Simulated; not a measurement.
Functionals compared on OH on monolayer 1H WS2, one in a 3x3 cell, started at the site 'hollow S-S-S', in the program (plane waves, PAW). The structure was relaxed with PBE; the other rows are single points on it, each with its references at the same level. Cutoff 420 eV (500 eV for r2SCAN). The points keep PBE's geometry, so the relaxation of a polaron and the settling of charge on one site are left out.

Slab: 29 atoms; k 2x2x1, smearing 0.01 eV, dipole-corrected; 1 atoms held, the rest relaxed; no symmetry held; spin-polarised, ending with about 1.0 μB a cell; orders that need a larger cell were not tried, no spin-orbit, no U, no dispersion correction. At the end it is bonded to S. In PBE it is, or lies within 0.03 eV of, the lowest of the starts that converged. These notes are the PBE run's. r2SCAN: The program's check for a lower electronic state was not made. Adsorption energies are against H2O(g) − ½ H2(g). A negative adsorption energy means that the adsorbate is more stable on the surface than in its reference.

```csv
functional,adsorption energy (eV),magnetic moment of the cell (μB),rough cost of the single point
PBE,2.59,1.00,–
RPBE,2.67,1.00,roughly 2.8 core-minutes
r2SCAN,?,1.00,about 5 core-minutes (a rough figure)
```

### Question
Complete the blanks.

### Answer

- r2SCAN, adsorption energy (eV): 2.62

The program is a quantum-chemistry and plane-wave code.
